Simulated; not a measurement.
The reference is SnS in the GeS type structure (space group Pnma, No. 62; a = 10.9116 Å, b = 3.9534 Å, c = 4.1121 Å).

The change: cell and atoms relaxed at a pressure of 0.9 GPa.

Levels (PAW): PBEsol-D3(BJ) (420 eV, scalar-relativistic without spin-orbit coupling); r2SCAN (500 eV, without spin-orbit coupling); HSE06 (420 eV, no spin-orbit coupling).

One geometry, relaxed with PBEsol-D3(BJ), under each level:

```csv
level,band gap,lowest conduction level above the VBM at special points
PBEsol-D3(BJ),0.18 eV,Γ 0.18 eV; Y 0.64 eV; U 0.86 eV; Z 1.11 eV
r2SCAN,0.24 eV,Γ 0.24 eV; Y 0.80 eV; U 0.98 eV; Z 1.13 eV
HSE06,(withheld),(withheld)
```

Task: Give the withheld HSE06 results.

Result: 
- HSE06, band gap: 0.46 eV
- HSE06, lowest conduction level above the VBM at special points: Γ 0.46 eV; Y 0.96 eV; U 1.17 eV

Single points use the geometry relaxed with PBEsol-D3(BJ). Their cutoffs differ, which shifts pressures a little. The hybrid gap comes from the SCF mesh plus the semilocal run's edge points and a few special points and is an upper bound. Load acts through the strain it causes; cell and atoms are relaxed under it. No phonon test of stability was made. A zero or small gap of SnS under pressure 0.9 GPa can be the functional's error rather than a property of the material.
